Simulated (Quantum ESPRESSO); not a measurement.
Several settings converged on NdSe (Fm-3m, 2 atoms in the cell)

```
NdSe
1.0
    0.00000     2.99593     2.99593
    2.99593     0.00000     2.99593
    2.99593     2.99593     0.00000
Nd Se
1 1
Direct
  0.00000   0.00000   0.00000
  0.50000   0.50000   0.50000
```
Moments meant for the start (each program seeds them in its own way; μB, in the order of the atoms Nd Se): 3.0 0.0.

Base method: PBEsol, SSSP 1.1.2 efficiency (PBE) pseudopotentials (plane waves; Quantum ESPRESSO 7.5).

Base settings: ecutwfc = 50 Ry; ecutrho = 400 Ry; occupations = smearing; smearing = gaussian; degauss = 0.0073499 Ry; nspin = 2; input_dft = pbesol; potentials = {Nd: Nd.GGA-PBE-paw-v1.0.UPF, Se: Se_pbe_v1.uspp.F.UPF}; K_POINTS = automatic 4 4 4 0 0 0; conv_thr = 1e-10 Ry.

The count of work is k-points × plane waves × bands × iterations; it is no time. Core times come from one kind of shared machine, to one figure; runs under 30 s give none.

**The plane-wave cutoff**

Moved along: ecutrho.

The second cell is the first with its lattice scaled by 0.98.

The mesh stays at the base's, so the ladder's end is converged at best in this setting alone.

Only quantities that move along the ladder and can be compared are tabulated.

```csv
ecutwfc,free energy less the last step's (meV/atom),energy of the compressed cell less the first (meV/atom),pressure (GPa),count of work / last,core time / last (rough)
17.5 Ry,167.20,6.24,-7.64,0.13,0.3
22 Ry,45.00,-5.23,-2.86,0.17,0.3
28 Ry,20.89,-4.60,-2.67,0.26,0.4
50 Ry,1.49,-4.26,-2.30,0.58,0.6
75 Ry,0.00,-4.24,-2.27,1.0,1
```

Coarsest ecutwfc that holds the energy of the compressed cell less the first within 2 meV/atom of the last step, with all finer ones: 22 Ry, at 0.17 of the last step's count of work and about 0.3 of the last step's time; the step before is off by 10 meV/atom.

Coarsest ecutwfc that holds the pressure within 1 GPa of the last step, with all finer ones: 22 Ry, at 0.17 of the last step's count of work and about 0.3 of the last step's time; the step before is off by 5.4 GPa.

Coarsest ecutwfc that holds the free energy within 5 meV/atom of the last step, with all finer ones: 50 Ry; the step before is off by 21 meV/atom.

At the lowest cutoff the pressure lies 5.4 GPa under the last step's, the usual sign of Pulay stress in an incomplete plane-wave basis.

**The cutoff for other potential files**

Level: DFT, PBEsol, plane waves, PSlibrary ultrasoft (PBE) pseudopotentials.

In this ladder: pseudopotentials = {Nd: Nd.pbe-spdfn-rrkjus_psl.1.0.0.UPF, Se: Se.pbe-n-rrkjus_psl.1.0.0.UPF}. Moved along: ecutrho.

The mesh stays at the base's, so the ladder's end is converged at best in this setting alone.

Only quantities that move along the ladder and can be compared are tabulated.

| ecutwfc | free energy less the last step's (meV/atom) | pressure (GPa) | count of work / last |
|---|---|---|---|
| 56 Ry | 4046.28 | -156.35 | 0.17 |
| 88 Ry | 128.88 | -4.19 | 0.49 |
| 106 Ry | 40.10 | -3.35 | 0.66 |
| 150 Ry | 0.00 | -2.25 | 1.0 |

Coarsest ecutwfc that holds the pressure within 1 GPa: not settled: the last two steps still differ by 1.1 GPa, over half the tolerance, so the ladder does not show it.

Coarsest ecutwfc that holds the free energy within 5 meV/atom: not settled: the last two steps still differ by 40 meV/atom, over half the tolerance, so the ladder does not show it.

At the lowest cutoff the pressure lies 154 GPa under the last step's, the usual sign of Pulay stress in an incomplete plane-wave basis.

**The cutoff for the base's potential files, at other steps**

Level: DFT, PBEsol, plane waves, SSSP 1.1.2 precision (PBE) pseudopotentials, which for Nd and Se are the same files as in the base.

Moved along: ecutrho.

The mesh stays at the base's, so the ladder's end is converged at best in this setting alone.

Only quantities that move along the ladder and can be compared are tabulated.

| ecutwfc | free energy less the last step's (meV/atom) | pressure (GPa) | count of work / last |
|---|---|---|---|
| 29 Ry | 17.55 | -2.65 | 0.26 |
| 46 Ry | 2.33 | -2.31 | 0.61 |
| 65 Ry | 0.41 | -2.28 | 1.3 |
| 78 Ry | 0.00 | -2.26 | 1.0 |

Coarsest ecutwfc that holds the pressure within 0.1 GPa of the last step, with all finer ones: 46 Ry; the step before is off by 0.39 GPa.

Coarsest ecutwfc that holds the free energy within 1 meV/atom of the last step, with all finer ones: 65 Ry; the step before is off by 2.3 meV/atom.

On the base run: the starting cell comes from a database of computed structures (which also holds hypothetical and non-ambient phases and stackings), without a prior relaxation at this level. Its lattice was rescaled by up to half a per cent. With one magnetic atom in the cell only a parallel order is possible. With U or open f shells several self-consistent states can exist. The f electrons are in the valence without U or exact exchange, which can misplace them near the Fermi level. Spin-orbit terms, which matter for f shells, are left out. Without a gap this mesh is coarse (it stands for a supercell whose shortest vector is 17 Å).
